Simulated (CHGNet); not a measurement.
## Antifluorite Li2Te

Level of theory: the machine-learned potential CHGNet 0.3.0 (trained on PBE and PBE+U data).

Cell (relaxed at this level):

```
Li2Te
1.0
    0.00000     3.25187     3.25187
    3.25187     0.00000     3.25187
    3.25187     3.25187     0.00000
Li Te
2 1
Direct
  0.25000   0.25000   0.25000
  0.75000   0.75000   0.75000
  0.00000   0.00000   0.00000
```

```json
{
 "lattice_parameter_a": "6.504 Å",
 "equilibrium_volume_per_atom": "22.92 Å³/atom"
}
```

Measured, for comparison: lattice constant a 6.517 Å, equilibrium volume per atom 23.06 Å³/atom (temperature not stated, not corrected to a static lattice; as tabulated in Syrotyuk et al. (2015), arXiv:1510.06546). Computed (rounded) less measured: lattice constant a -0.2 %, equilibrium volume per atom -0.6 %. A static lattice is as a rule a little smaller and stiffer than an uncorrected measurement, which can account for part of this.

A machine-learned potential is trained on density-functional data: it inherits that level's misses and adds fitting errors of its own.
